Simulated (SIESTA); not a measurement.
# A self-consistent single point of Ga2Pt (P1, 3 atoms in the cell) with SIESTA

Computed with LDA PW92, numerical atomic orbitals DZP, PseudoDojo LDA standard norm-conserving potentials (rewritten from UPF to PSML) (SIESTA).

The input file:

```
# files in the folder: Ga.psml Pt.psml (PseudoDojo LDA standard)
SystemName  Ga2Pt
SystemLabel Ga2Pt

NumberOfAtoms                3
NumberOfSpecies              2
%block ChemicalSpeciesLabel
  1 31 Ga
  2 78 Pt
%endblock ChemicalSpeciesLabel
LatticeConstant              4.197273 Ang
%block LatticeVectors
     0.000000000    0.707106733    0.707106733
     0.707106733    0.000000000    0.707106733
     0.707106733    0.707106733    0.000000000
%endblock LatticeVectors
AtomicCoordinatesFormat      ScaledCartesian
%block AtomicCoordinatesAndAtomicSpecies
     1.056444330    1.055196286    1.061113355  1
     0.369003649    0.337553663    0.346946868  1
    -0.011235219    0.021463518    0.006152536  2
%endblock AtomicCoordinatesAndAtomicSpecies

XC.functional                LDA
XC.authors                   PW92
PAO.BasisSize                DZP
PAO.EnergyShift              0.005 Ry
MeshCutoff                   350 Ry
%block kgrid.MonkhorstPack
    6   0   0  0.0
    0   6   0  0.0
    0   0   6  0.0
%endblock kgrid.MonkhorstPack
OccupationFunction           FD
ElectronicTemperature        1160.45 K

MaxSCFIterations             150
SCF.Mixer.Method             Pulay
SCF.Mixer.Weight             0.25
SCF.Mixer.History            8
SCF.DM.Tolerance             1.0E-04
Diag.ParallelOverK           true
WriteForces                  true
Charge.Mulliken              end
```

Output (repeated stretches shortened):

```
reinit: Reading from file input.fdf

reinit: System Name: Ga2Pt
reinit: System Label: Ga2Pt

coor:   Atomic-coordinates input format  =     Cartesian coordinates
coor:                                          (in units of alat)

siesta: Atomic coordinates (Bohr) and species
siesta:      8.37940   8.36950   8.41643  1        1
siesta:      2.92682   2.67737   2.75188  1        2
siesta:     -0.08911   0.17024   0.04880  2        3

siesta: System type = bulk

initatomlists: Number of atoms, orbitals, and projectors:      3    55    68

siesta: ******************** Simulation parameters ****************************
redata: Spin configuration                          = none
redata: Time-Reversal Symmetry                      = T
redata: Number of Atomic Species                    =        2
redata: Mesh Cutoff                                 =   350.0000 Ry
redata: Net charge of the system                    =     0.0000 |e|
redata: Min. number of SCF Iter                     =        0
redata: Max. number of SCF Iter                     =      150
redata: SCF convergence failure will abort job
redata: SCF mix quantity                            = Hamiltonian
redata: Mix DM or H after convergence               =   F
redata: Recompute H after scf cycle                 =   F
redata: Mix DM in first SCF step                    =   T
redata: No kicks to SCF
redata: DM Mixing Weight for Kicks                  =     0.5000
redata: Require Harris convergence for SCF          =   F
redata: Harris energy tolerance for SCF             =     0.000100 eV
redata: Require DM convergence for SCF              =   T
redata: DM tolerance for SCF                        =     0.000100
redata: Require EDM convergence for SCF             =   F
redata: EDM tolerance for SCF                       =     0.001000 eV
redata: Require H convergence for SCF               =   T
   [... lines left out ...]
diag: Parallel distribution                         =     1 x     1
diag: Used triangular part                          = Lower
diag: Absolute tolerance                            =  0.100E-15
diag: Orthogonalization factor                      =  0.100E-05
diag: Memory factor                                 =  1.0000

superc: Internal auxiliary supercell:     7 x     7 x     7  =     343
superc: Number of atoms, orbitals, and projectors:   1029  18865  23324

                        Single-point calculation

superc: Internal auxiliary supercell:     7 x     7 x     7  =     343
superc: Number of atoms, orbitals, and projectors:   1029  18865  23324

outcell: Unit cell vectors (Ang):
        0.000000    2.967920    2.967920
        2.967920    0.000000    2.967920
        2.967920    2.967920    0.000000

outcell: Cell vector modules (Ang)   :    4.197273    4.197273    4.197273
outcell: Cell angles (23,13,12) (deg):     60.0000     60.0000     60.0000
outcell: Cell volume (Ang**3)        :     52.2861
new_DM -- step:     1
Initializing Density Matrix...

Attempting to read DM from file... Failed...
DM filled with atomic data:

InitMesh: MESH = 40 x 40 x 40 = 64000
InitMesh: Mesh cutoff (required, used) =   350.000   376.512 Ry

stepf: Fermi-Dirac step function
        iscf     Eharris(eV)        E_KS(eV)     FreeEng(eV)     dDmax    Ef(eV) dHmax(eV)
   scf:    1    -7677.715732    -7705.090856    -7705.134556  0.972216 -3.481270 16.127489
   scf:    2    -7713.235387    -7711.886394    -7711.921340  0.406121 -4.356428  2.198286
   scf:    3    -7712.023888    -7711.959953    -7711.995511  0.093142 -4.379160  1.398900
   scf:    4    -7712.044461    -7712.009122    -7712.046282  0.167401 -4.471643  0.085165
   scf:    5    -7712.008694    -7712.009270    -7712.046239  0.006401 -4.479027  0.105310
   scf:    6    -7712.009519    -7712.009465    -7712.046521  0.002195 -4.473926  0.020321
   scf:    7    -7712.009410    -7712.009443    -7712.046532  0.000805 -4.472531  0.003785
   scf:    8    -7712.009463    -7712.009454    -7712.046532  0.000183 -4.472686  0.001353
   scf:    9    -7712.009452    -7712.009453    -7712.046532  0.000072 -4.472679  0.000384
SCF Convergence by DM+H criterion
max |DM_out - DM_in|         :     0.0000718090
max |H_out - H_in|      (eV) :     0.0003836650
SCF cycle converged after 9 iterations

Using DM_out to compute the final energy and forces

siesta: E_KS(eV) =            -7712.0095

siesta: E_KS - E_eggbox =     -7712.0095

siesta: Atomic forces (eV/Ang):
     1   -0.021527    0.406141    0.117443
     2   -0.518222    0.664373   -0.051290
     3    0.539579   -1.070591   -0.068308
   Tot   -0.000170   -0.000077   -0.002155
   Max    1.070591
   Res    0.509222    sqrt( Sum f_i^2 / 3N )
   Max    1.070591    constrained

Stress tensor Voigt[x,y,z,yz,xz,xy] (kbar):       14.20       21.73       13.23       13.55       -7.63        5.64
(Free)E + p*V (eV/cell)    -7712.5813
Target enthalpy (eV/cell)    -7712.0465

siesta: Program's energy decomposition (eV):
siesta: Ebs     =     -1085.373154
siesta: Eions   =      9404.756663
siesta: Ena     =       847.583854
siesta: Ekin    =      4413.536420
siesta: Enl     =     -1853.017626
siesta: Eso     =         0.000000
siesta: Edftu   =         0.000000
siesta: DEna    =        47.226206
siesta: DUscf   =         1.325541
siesta: DUext   =         0.000000
siesta: Ex      =     -1628.235005
siesta: Ec      =      -135.672178
siesta: Exc     =     -1763.907183
siesta: Eharris =     -7712.009452
siesta: Etot    =     -7712.009453
siesta: FreeEng =     -7712.046532

siesta: Atomic forces (eV/Ang):
siesta:      1   -0.021527    0.406141    0.117443
siesta:      2   -0.518222    0.664373   -0.051290
siesta:      3    0.539579   -1.070591   -0.068308
siesta: ----------------------------------------
siesta:    Tot   -0.000170   -0.000077   -0.002155

siesta: Stress tensor (static) (eV/Ang**3):
siesta:     0.008863    0.003517   -0.004764
siesta:     0.003517    0.013562    0.008460
siesta:    -0.004764    0.008460    0.008256

siesta: Cell volume =         52.286138 Ang**3

siesta: Pressure (static):
siesta:                Solid            Molecule  Units
siesta:          -0.00011139         -0.00026216  Ry/Bohr**3
siesta:          -0.01022723         -0.02407063  eV/Ang**3
siesta:         -16.38583392        -38.56540738  kBar

mulliken: Atomic and Orbital Populations:

Species: Ga
Atom  Qatom  Qorb
               4s      4s      4py     4pz     4px     4py     4pz     4px
               3dxy    3dyz    3dz2    3dxz    3dx2-y2 4dxy    4dyz    4dz2
               4dxz    4dx2-y2
   1 13.039   1.031   0.211   0.237   0.239   0.241   0.300   0.303   0.302
              1.999   1.999   2.003   1.999   2.003   0.081   0.082  -0.036

              0.080  -0.034
   2 13.046   1.043   0.206   0.236   0.245   0.240   0.300   0.301   0.302
              2.000   1.999   2.003   1.999   2.003   0.080   0.080  -0.035

              0.078  -0.034

Species: Pt
Atom  Qatom  Qorb
               5s      6s      6s      5py     5pz     5px     6py     6pz
               6px     5dxy    5dyz    5dz2    5dxz    5dx2-y2 5dxy    5dyz
               5dz2    5dxz    5dx2-y2
   3 17.914   1.903  -0.481   0.532   1.973   1.972   1.972   0.410   0.410
              0.411   1.756   1.756   1.877   1.752   1.874  -0.045  -0.046

             -0.034  -0.044  -0.032

mulliken: Qtot =       44.000

Mulliken Atomic Populations:
Atom #   charge [q] valence [e]  Species
     1    -0.039201   13.039201  Ga
     2    -0.046485   13.046485  Ga
     3     0.085686   17.914314  Pt
 Total     0.000000
```

The run converged in 9 iterations.

The starting cell comes from a database of computed structures (which also holds hypothetical and non-ambient phases and stackings), without a prior relaxation at this level. Its atoms were displaced at random from the sites of space group no. 225. Spin polarisation is off. Values carry the incompleteness of an atom-centred basis. Forces in this geometry exceed 1 eV/Å.

Cost on one core of a shared machine: roughly 40 s.
